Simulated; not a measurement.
# Response to strain in LiF

Take LiF in the rock salt structure (space group Fm-3m, No. 225; a = 4.068 Å) as the base. Axes: x, y, z lie along the cube axes.

Strains are applied to the cell and any free atomic positions relax; under biaxial strain the out-of-plane vector relaxes too.

Level of theory: PBE, scalar-relativistic without spin-orbit coupling.

| biaxial strain, plane normal [001], relaxed out of plane (%) | out-of-plane strain (%) |
|---|---|
| -3 | 2.88 |
| -2.5 | 2.36 |
| -2 | 1.85 |
| -1.5 | ? |
| -1 | 0.89 |
| -0.5 | 0.43 |
| 0 | 0.00 |

### Question
Fit ε⊥ = −νε + γε² (strains in %) to the rows shown and predict the withheld row.

### Answer
Least squares on the printed values gives ν = 0.85 (the biaxial Poisson response) and γ = 0.036 (largest residual 0.01 %); this predicts 1.36 %, and the run gives 1.36 %, in agreement.

Whether these cells are dynamically stable was not tested.
